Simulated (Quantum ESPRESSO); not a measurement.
A self-consistent single point of ZrSiO4 (I4_1/amd, 12 atoms in the cell) with Quantum ESPRESSO.

Computed with PBE, PseudoDojo standard norm-conserving (PBE) pseudopotentials (plane waves; Quantum ESPRESSO).

The change in words: lattice scaled by 1.015; ecutwfc: 85 Ry → 51 Ry. Reference geometry:
```
ZrSiO4
1.0
   -3.29966     3.29966     2.98837
    3.29966    -3.29966     2.98837
    3.29966     3.29966    -2.98837
Zr Si O
2 2 8
Direct
  0.00000   0.00000   0.00000
  0.75000   0.25000   0.50000
  0.50000   0.50000   0.00000
  0.25000   0.75000   0.50000
  0.13668   0.32070   0.81598
  0.07070   0.75472   0.68402
  0.50472   0.32070   0.18402
  0.07070   0.38668   0.31598
  0.61332   0.92930   0.68402
  0.67930   0.86332   0.18402
  0.24528   0.92930   0.31598
  0.67930   0.49528   0.81598
```

Reference input (self-consistent single point, DFT, PBE, plane waves, PseudoDojo standard norm-conserving (PBE) pseudopotentials): ecutwfc = 85 Ry; occupations = fixed; potentials = {Zr: Zr.upf, Si: Si.upf, O: O.upf}; K_POINTS = automatic 3 3 3 0 0 0; nbnd = 46; conv_thr = 1e-09 Ry. This run's input differs from it in these lines:

```diff
@@ -12,3 +12,3 @@
   ntyp = 3
-  ecutwfc = 85
+  ecutwfc = 51
   occupations = 'fixed'
@@ -24,5 +24,5 @@
 CELL_PARAMETERS {angstrom}
-  -3.2996590000     3.2996590000     2.9883720000
-   3.2996590000    -3.2996590000     2.9883720000
-   3.2996590000     3.2996590000    -2.9883720000
+  -3.3491540000     3.3491540000     3.0331980000
+   3.3491540000    -3.3491540000     3.0331980000
+   3.3491540000     3.3491540000    -3.0331980000
 ATOMIC_POSITIONS {crystal}
```

The program printed (abridged):

```
     Self-consistent Calculation

     iteration #  1     ecut=    51.00 Ry     beta= 0.70

     total energy              =    -483.67618664 Ry
     estimated scf accuracy    <       3.31521118 Ry

     iteration #  2     ecut=    51.00 Ry     beta= 0.70

     total energy              =    -484.13029423 Ry
     estimated scf accuracy    <       4.64510623 Ry

     iteration #  3     ecut=    51.00 Ry     beta= 0.70

     total energy              =    -485.13186813 Ry
     estimated scf accuracy    <       0.12931667 Ry

   [... 6 blocks of this kind left out ...]

     iteration # 10     ecut=    51.00 Ry     beta= 0.70

     total energy              =    -485.16816306 Ry
     estimated scf accuracy    <       0.00000005 Ry

     iteration # 11     ecut=    51.00 Ry     beta= 0.70
     End of self-consistent calculation

     highest occupied, lowest unoccupied level (ev):     7.6269   12.2109

!    total energy              =    -485.16816307 Ry
     estimated scf accuracy    <          1.2E-10 Ry

     convergence has been achieved in  11 iterations

     Forces acting on atoms (cartesian axes, Ry/au):

     atom    1 type  1   force =    -0.00000000    0.00000000   -0.00000000
     atom    2 type  1   force =    -0.00000000    0.00000000   -0.00000000
     atom    3 type  2   force =    -0.00000000    0.00000000   -0.00000000
     atom    4 type  2   force =     0.00000000    0.00000000    0.00000000
     atom    5 type  3   force =     0.00000000    0.00182868   -0.00136781
     atom    6 type  3   force =    -0.00182868   -0.00000000   -0.00136781
   [... lines left out ...]

     Total force =     0.006459     Total SCF correction =     0.000031

          total   stress  (Ry/bohr**3)                   (kbar)     P=     -295.39
  -0.00199147  -0.00000000  -0.00000000         -292.96       -0.00       -0.00
  -0.00000000  -0.00199147  -0.00000000           -0.00     -292.96       -0.00
  -0.00000000   0.00000000  -0.00204103           -0.00        0.00     -300.25

   JOB DONE.
```

The run converged in 11 iterations. Against the reference run the free energy goes up by 357 meV/atom, the pressure goes from 6.88 to -29.54 GPa, the largest force goes from 0.350 to 0.059 eV/Å and the gap on the mesh goes from 4.827 to 4.584 eV. The rise in energy and most of the fall in pressure are artefacts of the cutoff: 51 Ry is too low for these potentials, and the incomplete basis adds a spurious (Pulay) stress. The stretch alone would change the pressure far less.

The starting cell comes from a database of computed structures (which also holds hypothetical and non-ambient phases and stackings), without a prior relaxation at this level. Its lattice was rescaled by a random factor within 2.5 % of one. For this run, on top of that: lattice scaled by 1.015.
